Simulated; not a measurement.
**The (100) surface of cubic LaAlO3 (a phase of room or higher temperature, not the 0 K ground state) in its 1x1 cell (cut with top plane La + O, bottom plane Al + 2 O), relaxed from an ideal cut (the real face may reconstruct), with unlike faces, outermost plane spacing 0.35 Å in the ideal cut**

Level of theory: HSE06, at the PBE geometry (plane waves to 420 eV, PAW).

Set-up: 20 atoms, Al4La4O12, 13.7 Å thick at the start; mesh 4x4x1; 0.025 eV smearing; dipole correction on; single point; on the structure that PBE left under its start's symmetry; no spin, no spin-orbit, no U.

| Property | Value |
|---|---|
| surface energy (mean of two unlike faces) | 1.70 J/m^2 |
| gap of the slab on its k-mesh | 1.58 eV |
| highest filled level below the top vacuum level | 2.45 eV |
| cost | roughly 15 core-minutes |
